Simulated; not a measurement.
Band offset of SrHfO3/SrSnO3 (001) on SrHfO3 by the potential line-up, from a (001) superlattice of 5 unit cells of SrHfO3 and 4 of SrSnO3 (both in the cubic perovskite type), in-plane lattice that of SrHfO3; the cell holds Sr9O27Hf5Sn4 (SrHfO3 and SrSnO3 held in this type, which need not be the stable form; untilted and non-polar, as the cell's symmetry holds it, where a distortion can lie lower). Offsets are the edge of SrSnO3 less that of SrHfO3.

Values marked by level come from PBE (plane waves to 420 eV, PAW); HSE06 (plane waves to 420 eV, PAW). Geometries and values that name no level are of the first. No spin–orbit coupling. Its k-point mesh 6×6×1, Fermi–Dirac width 0.01 eV. HSE06 ran on meshes of its own (5×5×5); its edges and gaps are taken over the mesh and over extra points off it, mostly where PBE has its edges.

| quantity (eV) | SrHfO3 | SrSnO3 |
|---|---|---|
| valence edge over the bulk's mean potential (HSE06) | 4.007 | 2.769 |
| conduction edge over the same (HSE06) | 9.317 | 5.226 |

In the superlattice the mean electrostatic potential energy in SrSnO3 lies +1.009 eV against that in SrHfO3 (PBE).

**Question.** Work out the offsets and the type of alignment.

**Answer.** Valence: 2.769 − (4.007) + (+1.009) = -0.229 eV. Conduction: 5.226 − (9.317) + (+1.009) = -3.082 eV. The junction is type II (staggered).
